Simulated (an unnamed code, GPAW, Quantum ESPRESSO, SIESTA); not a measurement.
**One structure in several programs: Al2CdS4 (I-4, 7 atoms in the cell)**

Self-consistent single point.

```
Al2CdS4
1.0
   -2.79486     2.79486     5.08607
    2.79486    -2.79486     5.08607
    2.79486     2.79486    -5.08607
Al Cd S
2 1 4
Cartesian
  0.00000   2.79486   2.54304
  0.00000   0.00000   5.08607
  0.00000   0.00000   0.00000
 -1.23063   1.31554   3.72046
  1.31554   1.23063   6.45168
  4.02549   1.47932  -1.36561
  1.47932   1.56422   1.36561
```

Shared settings, as the unnamed code writes them: kpoints.mp_grid.grid = 3 3 3; scf.occupations.method = fixed. Potentials and cutoffs stand in the table.

```csv
code,model,pressure (GPa),largest force (eV/Å),gap on the mesh (eV),cutoff
unnamed code,"PBEsol, PAW files made with PBE",-0.59,0.189,2.743,420 eV
Quantum ESPRESSO,"PBEsol, GBRV 1.5 ultrasoft (PBESOL) pseudopotentials",-0.57,0.170,2.733,40 Ry
SIESTA,"GGA PBEsol, numerical atomic orbitals DZP, PseudoDojo PBEsol standard norm-conserving potentials (rewritten from UPF to PSML)",-0.77,0.439,2.954,grid 400 Ry
GPAW,"PBEsol, GPAW PAW datasets PBEsol (made by gpaw-setup)",-0.52,0.232,2.739,550 eV
```

Gaps are read on the mesh.

The spread over the programs that give each value: pressure within 0.25 GPa; largest force within 0.269 eV/Å; gap on the mesh within 0.221 eV.

SIESTA uses small atom-centred bases, whose incompleteness enters pressures, forces and empty levels differently from a plane-wave cutoff. The unnamed code's pressure is given at a fixed set of plane waves, as the other plane-wave codes print theirs. In the gap, SIESTA (by 0.215) lies more than 0.12 eV from the median of the plane-wave programs. In the force vectors, SIESTA (by 0.264) lies more than 0.08 eV/Å from the median of the plane-wave programs.

On the base mesh (6 6 6) the same programs gave: the unnamed code pressure -0.59 GPa, gap on the mesh 2.696 eV; Quantum ESPRESSO pressure -0.57 GPa, gap on the mesh 2.686 eV; GPAW pressure -0.51 GPa, gap on the mesh 2.691 eV; SIESTA pressure -0.77 GPa, gap on the mesh 2.903 eV.

The starting cell comes from a database of computed structures (which also holds hypothetical and non-ambient phases and stackings), without a prior relaxation at this level.

Left out of this page: ABINIT (failed or unconverged); CP2K (on another mesh).

Keys are those of the unnamed code.
